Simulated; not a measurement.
AlAs: alloy series

Consider AlAs in the wurtzite structure (space group P6_3mc, No. 186; a model cell, its experimental status unchecked).

```
CELL_PARAMETERS angstrom
      4.04144     0.00000     0.00000
     -2.02072     3.49999     0.00000
      0.00000     0.00000     6.64378
ATOMIC_POSITIONS crystal
  Al 0.66667 0.33333 0.99985
  Al 0.33333 0.66667 0.49985
  As 0.66667 0.33333 0.62535
  As 0.33333 0.66667 0.12535
```

The other end (x = 1) is GaAs in the wurtzite structure (space group P6_3mc, No. 186; a model cell, its experimental status unchecked): 23.70 Å³/atom, gap 0.17 eV; this end may not be an ambient phase.

Ga replaces a fraction x of Al; each row is one arrangement (x, atoms in the cell, starting space group or random), fully relaxed.

Calculations: plane-wave PAW DFT at the PBE level (unnamed code 420 eV), no SOC.

```json
[
 {"Ga fraction x": "0", "volume per atom (Å³/atom)": "23.494"},
 {"Ga fraction x": "0.25 (P3m1, 8 atoms)", "volume per atom (Å³/atom)": "?"},
 {"Ga fraction x": "0.75 (P3m1, 8 atoms)", "volume per atom (Å³/atom)": "23.649"},
 {"Ga fraction x": "0.75 (Cm, 8 atoms)", "volume per atom (Å³/atom)": "23.652"},
 {"Ga fraction x": "0.75 (Pm, 8 atoms)", "volume per atom (Å³/atom)": "23.650"},
 {"Ga fraction x": "1", "volume per atom (Å³/atom)": "23.702"}
]
```

### Question
Fit V(x) = (1 − x) V(0) + x V(1) − b x(1 − x) with the ends held (b = 0 is Vegard's rule) to the rows shown and predict the withheld row.

### Answer
Least squares on the printed values gives b = 0.00 Å³/atom, against 23.546 Å³/atom from the straight line alone (largest residual 0.002 Å³/atom); this predicts 23.546 Å³/atom, and the run gives 23.547 Å³/atom, in agreement.

Each cell is one ordered arrangement of few atoms, which overstates ordering effects compared with a random alloy. Stability against distortions was not tested. This is not the structure that AlAs has at room temperature and ambient pressure. This is not the structure that GaAs has at room temperature and ambient pressure. The zero or small gap of GaAs can change with the level of theory.
